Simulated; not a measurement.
# Pt: response to strain

Take Pt in the fcc (Cu type) structure (space group Fm-3m, No. 225; relaxed with 0.1 eV smearing) as the base.

```
Pt
1.0
    0.00000     1.95989     1.95989
    1.95989     0.00000     1.95989
    1.95989     1.95989     0.00000
Pt
1
Cartesian
  0.00000   0.00000   0.00000
```

Cartesian axes are those of the cell as printed.

Strains are applied to the cell and any free atomic positions relax; under biaxial strain the out-of-plane vector relaxes too.

Method: DFT with PBEsol, PAW potentials and a 420 eV plane-wave cutoff, no spin-orbit coupling.

Candidates:
(a) biaxial strain +0.42 %, plane normal [111], relaxed out of plane
(b) biaxial strain −2.08 %, plane normal [111], relaxed out of plane
(c) biaxial strain −0.42 %, plane normal [111], relaxed out of plane
(d) biaxial strain +1.67 %, plane normal [111], relaxed out of plane

Task: Order them by out-of-plane strain, highest first.

Result: (b) biaxial strain −2.08 %, plane normal [111], relaxed out of plane (+2.45 %), (c) biaxial strain −0.42 %, plane normal [111], relaxed out of plane (+0.48 %), (a) biaxial strain +0.42 %, plane normal [111], relaxed out of plane (-0.47 %), (d) biaxial strain +1.67 %, plane normal [111], relaxed out of plane (-1.81 %)

Stability against distortions was not tested. All final runs are without spin polarisation.
